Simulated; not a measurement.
## Ligand and proton exchange on Si surfaces

Thin periodic slabs, each step in the surface cell of its own model. Method: PBE-D3(BJ) (plane waves to 420 eV, PAW). Electronic energies at 0 K: ends relaxed, saddle points by climbing-image NEB or a search from the band's top, no zero-point energy. Cells are small and meshes coarse, so shifts of a tenth of an eV or more with better settings are possible. Spin is allowed only where an open shell was expected (on metallic slabs mostly not); no spin-orbit coupling or Hubbard U; saddle order mostly unchecked; each end was relaxed from one prepared geometry.

```json
[
 {"step": "Si(111):H with two OH: the surface fragment of TiCl4 exchanges a second ligand with a neighbouring O-H group, starting from the surface left by an earlier step (TiCl4 exchanges a ligand with a surface O-H group and HCl forms), after HCl has left", "adsorption (eV)": "-", "reaction energy (eV)": "0.37", "barrier (eV)": "0.76"},
 {"step": "Si(100)-2x1:Br: SiH4 swaps its H for the surface Br", "adsorption (eV)": "-0.17", "reaction energy (eV)": "-0.07", "barrier (eV)": "1.77"},
 {"step": "Si(111):H with two OH: the surface fragment of SiCl4 exchanges a second ligand with a neighbouring O-H group, starting from the surface left by an earlier step (SiCl4 exchanges a ligand with a surface O-H group and HCl forms), after HCl has left", "adsorption (eV)": "-", "reaction energy (eV)": "0.13", "barrier (eV)": "1.39"},
 {"step": "Si(111):F: BH3 swaps its H for the surface F", "adsorption (eV)": "-0.28", "reaction energy (eV)": "-0.42", "barrier (eV)": "(withheld)"}
]
```

What belongs in the gaps?


- Si(111):F: BH3 swaps its H for the surface F, barrier (eV): 0.21

Here BH3 is the monomer.
